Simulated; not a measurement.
# MgTe, response to strain

The parent structure is MgTe in the zinc blende structure (space group F-43m, No. 216).

```xyz
2
Lattice="0.0000 3.2547 3.2547 3.2547 0.0000 3.2547 3.2547 3.2547 0.0000" Properties=species:S:1:pos:R:3 pbc="T T T"
Mg     0.0000     0.0000     0.0000
Te     1.6273     1.6273     1.6273
```

Cartesian axes are those of the cell as printed.

Strains are applied to the cell and any free atomic positions relax; under biaxial strain the out-of-plane vector relaxes too.

Method: PBE (PAW, scalar-relativistic without spin-orbit coupling).

Candidates:
(a) biaxial strain +2.50 %, plane normal [111], relaxed out of plane
(b) biaxial strain +0.42 %, plane normal [111], relaxed out of plane
(c) biaxial strain −2.08 %, plane normal [111], relaxed out of plane
(d) biaxial strain −0.83 %, plane normal [111], relaxed out of plane

**Question.** Order them by out-of-plane strain, highest first.

**Answer.** (c) biaxial strain −2.08 %, plane normal [111], relaxed out of plane (+1.62 %), (d) biaxial strain −0.83 %, plane normal [111], relaxed out of plane (+0.63 %), (b) biaxial strain +0.42 %, plane normal [111], relaxed out of plane (-0.33 %), (a) biaxial strain +2.50 %, plane normal [111], relaxed out of plane (-1.92 %)

No phonon test of stability was made.
